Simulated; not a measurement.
# The (111)B surface of zinc-blende InP, from a spin-polarised start, P-terminated, 2x2 with 1 H on 4 top atoms (bottom of the slab: 3 H on 4 bottom sites)

Method: PBE (plane waves to 420 eV, PAW).

Slab: 36 atoms, 14.4 Å thick at the start with caps and adatoms; k 3x3x1, smearing 0.025 eV, dipole-corrected; 8 atoms held, the rest relaxed; symmetry of the start imposed; spin-polarised from one start with parallel moments (other orders not tried), ending with about 2.0 μB a cell, a value that depends on the mesh; orders that need a larger cell were not tried, no spin-orbit, no U. The slab shows no gap on its mesh. It is one candidate, not shown to be the stable structure of the face.

The work function of the top face comes out as 5.32 eV, the energy released by relaxation comes out as 0.62 eV and the cost is very roughly 23 core-minutes.
